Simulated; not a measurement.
The parent structure is LiTaO3 (space group R3c, No. 161; a = 5.1367 Å, c = 13.8009 Å (hexagonal axes)).

The values are results of r2SCAN (PAW, without spin-orbit coupling), not measurements.

Now apply this change: an isotropic linear strain of −2.15 %, atoms relaxed at fixed cell.

Q: What does the calculation give for the energy relative to the base after the change?

A: The energy grows by 20 meV/atom.

Q: What happens to the largest internal atomic displacement?

A: The largest internal atomic displacement comes out as 0.065 Å.

Stability against distortions was not tested.
